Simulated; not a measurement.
A periodic model of beta Si3N4, Si vacancy: The frame is taken from a snapshot of dynamics held at 1050 K (mean kinetic temperature of the stretch 1046 K), run with the CHGNet potential and a short-range wall. The name is that of the starting crystal, which the dynamics can distort; the cell is held at a set size, which can lie a per cent or two off the relaxed lattice, and any defect was built in by hand and is neutral. The stretch lasted under a few ps.

```xyz
83
Lattice="7.5991 0.0000 0.0000 0.0000 13.1620 0.0000 0.0000 0.0000 8.7058" Properties=species:S:1:pos:R:3 pbc="T T T"
Si     2.4464     1.1475     2.0436
Si     0.2239     2.5575     0.7588
Si     5.3256     1.5300     2.2911
Si     1.2431     5.3546     0.6460
Si     5.9920     4.9740     0.6060
Si     3.4725     4.1378     2.1845
N      3.8493     2.3469     2.3145
N      0.0167     4.3013     0.9483
N      1.1214     2.2105     2.1264
N      6.2254     1.8529     0.8142
N      1.3927     6.3646     2.0958
N      2.7788     4.5285     0.6003
N      2.4929     0.0965     0.6939
N      5.1381     4.7542     2.1686
Si     6.0797     7.8160     2.1446
Si     4.2286     9.2843     0.7737
Si     1.4789     8.1055     2.2291
Si     5.1303    12.1895     0.7180
Si     2.2786    11.4816     0.7363
Si     7.5105    10.5254     2.0839
N      7.5878     8.7597     2.0665
N      3.9266    10.9402     0.7728
N      4.8113     8.8375     2.2329
N      2.4955     8.6339     0.7910
N      5.0547    13.0100     2.2489
N      6.6273    11.3001     0.8912
N      6.0727     6.7739     0.7082
N      1.4835    11.2685     2.1927
Si     2.6158     1.2952     4.9880
Si     0.3714     2.6815     3.5850
Si     5.5870     1.5487     5.0041
Si     1.2751     5.5125     3.5624
Si     5.9681     5.1178     3.5947
Si     3.5644     4.0676     5.2211
N      4.0665     2.3515     5.2347
N      0.0792     4.4220     3.5818
N      1.1851     2.2011     5.0064
N      6.3002     2.0901     3.5596
N      1.3404     6.2711     5.1509
N      2.7768     4.5270     3.6641
N      2.3101     0.2618     3.4644
N      5.1048     4.7259     4.9222
Si     6.2907     7.6979     4.9022
Si     3.8548     9.1688     3.6544
Si     1.5914     7.9182     5.1594
Si     5.1920    12.0290     3.5954
Si     2.3473    11.8192     3.6608
Si     7.4468    10.4852     5.0857
N      0.0648     8.7894     5.0878
N      3.7747    10.9693     3.7338
N      4.7915     8.5075     4.9639
N      2.2772     8.5238     3.6746
N      5.1829    12.9366     4.9263
N      6.5889    10.9790     3.5886
N      6.1842     6.7341     3.4379
N      1.4057    11.2995     5.0107
Si     2.4332     1.0216     7.9608
Si     0.1505     2.5961     6.6300
Si     5.3589     1.7947     8.0643
Si     1.2609     5.5208     6.6528
Si     3.5888     3.8390     7.9505
N      3.6478     2.1540     7.9673
N      0.1920     4.2700     6.8078
N      0.9900     1.9720     8.0597
N      6.3959     1.7332     6.5229
N      1.0015     6.4688     8.0185
N      2.7825     4.6459     6.5738
N      2.3798     0.2952     6.4963
N      5.2649     4.0176     8.0920
Si     6.3794     7.4310     7.9168
Si     4.1183     9.1420     6.5098
Si     1.4792     8.2758     7.9399
Si     5.0311    11.9395     6.4970
Si     2.0493    11.5992     6.5375
Si     7.2313    10.5188     8.1293
N      7.4661     8.7788     7.8410
N      3.7535    10.8777     6.6826
N      4.9743     8.6003     7.9483
N      2.4391     8.3457     6.6554
N      4.9682    13.1073     7.8208
N      6.7194    11.0335     6.5535
N      6.2959     6.6903     6.3627
N      1.2539    11.0061     8.1622
```

Calculation: PBE, scalar-relativistic without spin-orbit coupling (plane waves to 420 eV, PAW). Sampling: a 2×2×2 Γ-centred mesh; Fermi-Dirac width 0.01 eV; collinear spin, started from moments on atoms next to the defect (it ended at a net 3.5 μB; no other start was tried, so the spin state can be metastable).

**Question.** What static pressure (without the ions' kinetic part) does the frame have on this sampling and cutoff?

**Answer.** 7.07 GPa

**Question.** Which atoms bear the largest forces, and how large is the r.m.s. force component?

**Answer.** Si16 (5.67 eV/Å along [-0.65, -0.24, -0.72]), N79 (5.54 eV/Å along [0.53, 0.24, -0.82]), Si72 (5.44 eV/Å along [0.07, -0.24, 0.97]), N53 (4.85 eV/Å along [-0.04, 0.49, 0.87]), N68 (4.73 eV/Å along [-0.04, -0.82, -0.56]), Si17 (4.71 eV/Å along [0.74, -0.23, -0.63]), Si58 (4.60 eV/Å along [0.96, 0.09, -0.25]), N83 (4.55 eV/Å along [0.64, 0.33, -0.69]). The r.m.s. component is 1.67 eV/Å.
